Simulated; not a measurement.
# A computed series for Hf: response to strain

Start from Hf in the hcp (Mg type) structure (space group P6_3/mmc, No. 194; a = 3.198 Å, c = 5.049 Å; relaxed with 0.1 eV smearing). Axes: x lies along a and z along c of the hexagonal cell.

Strains are applied to the cell and any free atomic positions relax; under biaxial strain the out-of-plane vector relaxes too.

Computed with an electronic-structure code, r2SCAN, PAW, cutoff 500 eV, without spin-orbit coupling.

Candidates:
(a) biaxial strain −2.00 %, plane normal [001], relaxed out of plane
(b) biaxial strain −3.00 %, plane normal [001], relaxed out of plane
(c) biaxial strain −1.50 %, plane normal [001], relaxed out of plane

**Question.** Order them by out-of-plane strain, lowest first.

**Answer.** (c) biaxial strain −1.50 %, plane normal [001], relaxed out of plane (+0.98 %), (a) biaxial strain −2.00 %, plane normal [001], relaxed out of plane (+1.31 %), (b) biaxial strain −3.00 %, plane normal [001], relaxed out of plane (+2.01 %)

Stability against distortions was not tested. The final runs are not spin-polarised.
